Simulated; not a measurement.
Subject: the formation energy of BeC2 (I4/mmm) from the elements. Reaction: 2 C (graphite) + Be (hcp) → BeC2 (I4/mmm). Negative: the products are lower in energy. The value is per atom of the solid.

BeC2 (I4/mmm), 3 atoms in the cell; this is a structure built by hand that this text hasn't matched to a measured one, k-point mesh 14×14×14 on the run's own vectors.
```xyz
3
Lattice="3.6828 0.0000 0.0000 0.0000 3.6828 0.0000 -1.8414 -1.8414 2.3187" Properties=species:S:1:pos:R:3 pbc="T T T"
Be     0.0000     0.0000     0.0000
C      0.0000     0.0000     1.6951
C      1.8414     1.8414     0.6236
```

C (graphite, P6₃/mmc), 4 atoms in the cell, k-point mesh 18×18×6 on the run's own vectors. Conventional cell: a = b = 2.465 Å, c = 6.742 Å, α = β = 90.00°, γ = 120.00°.

Be (hcp, P6₃/mmc), 2 atoms in the cell, k-point mesh 30×30×16 on the run's own vectors. Conventional cell: a = 2.2158 Å, b = 2.2158 Å, c = 3.4965 Å, α = 90.00°, β = 90.00°, γ = 120.00°.

Computed with an electronic-structure code (plane waves, PAW), the program's default PAW set, cutoff 420 eV, 500 eV for r2SCAN. The structures are at rest with PBE+D3(BJ); other levels are single points on them. HSE06 runs on coarser k-point meshes, mended by the PBE difference between the two meshes. Some cells are metallic or hold partly filled levels, where a hybrid on a coarse mesh is less sure. Neutral cells; Fermi-Dirac smearing of at most 0.10 eV in the solids, energies taken to zero width. The lattices are those relaxed with PBE+D3(BJ), so at other levels the solids can be strained, which adds to the spread. A dispersion term (D3(BJ), or D4 for r2SCAN) was computed beside these levels and is taken off wherever the name lacks it. Static lattices, no vibrational contributions.

**Question.** Predict the value from PBE.

**Answer.** 0.82 eV/atom, for 2 C (graphite) + Be (hcp) → BeC2 (I4/mmm).

**Question.** How does the value move with the functional?

**Answer.** 
| Functional | value (eV/atom) | less PBE |
|---|---|---|
| PBE+D3(BJ) | 0.85 | 0.03 |
| r2SCAN+D4 | 0.76 | -0.06 |
| HSE06 | 0.83 | 0.01 |

The levels span 0.09 eV/atom, from r2SCAN+D4 (0.76) to PBE+D3(BJ) (0.85).

The program is a first-principles code.
